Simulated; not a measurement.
## Effect of pressure 0.3 GPa on WS2

Start from WS$_{2}$ in the 2H-MoS2 type structure (space group P6_3/mmc, No. 194; a = 3.115 Å, c = 11.773 Å; layered, stacked along the Cartesian z axis).

Modification: cell and atoms relaxed at a pressure of 0.3 GPa.

Calculations: PBEsol-D3(BJ) (PAW; 420 eV plane waves; no SOC). Settings: 12×12×3 k-points, 0.05 eV Fermi–Dirac smearing.

```csv
quantity,base,changed,shift
volume per atom,16.49 Å³,16.42 Å³,-0.07 Å³
density,8.33 g/cm³,8.36 g/cm³,+0.036 g/cm³
lattice parameter a,311.5 pm,311.2 pm,-0.25 pm
c/a ratio,3.780,3.772,-0.0073
shortest interatomic distance,238.9 pm,238.8 pm,-0.1 pm
enthalpy H = E + PV relative to the base's energy,–,+0.03 eV/atom,–
band gap,0.65 eV,0.64 eV,-0.019 eV
gap character,"indirect, Γ → K–Γ (44 % along)","indirect, Γ → K–Γ (44 % along)",–
smallest direct gap,1.92 eV,1.93 eV,+0.01 eV
width of the top valence band,2.05 eV,2.06 eV,+0.01 eV
electron mass,"0.39 mₑ along c, 0.46 mₑ across (off the special points)","0.39 mₑ along c, 0.46 mₑ across (off the special points)",–
hole mass,"0.96 mₑ along c, 0.46 mₑ across (at Γ)","0.97 mₑ along c, 0.45 mₑ across (at Γ)",–
"valence-band top at Γ (three highest levels, from the VBM)","0.00, -1.26, -1.60 eV","0.00, -1.25, -1.62 eV",–
```

Final structure:

```
WS2
1.0
    3.11235     0.00000     0.00000
   -1.55618     2.69538     0.00000
    0.00000     0.00000    11.74114
W S
2 4
Direct
  0.33333   0.66667   0.25000
  0.66667   0.33333   0.75000
  0.33333   0.66667   0.61607
  0.66667   0.33333   0.11607
  0.66667   0.33333   0.38393
  0.33333   0.66667   0.88393
```

Spin-orbit coupling, missing from the scalar runs, can matter with W. Load acts through the strain it causes; cell and atoms are relaxed under it. Effective masses come from finite differences of ±0.01 Å⁻¹. No phonon test of stability was made.
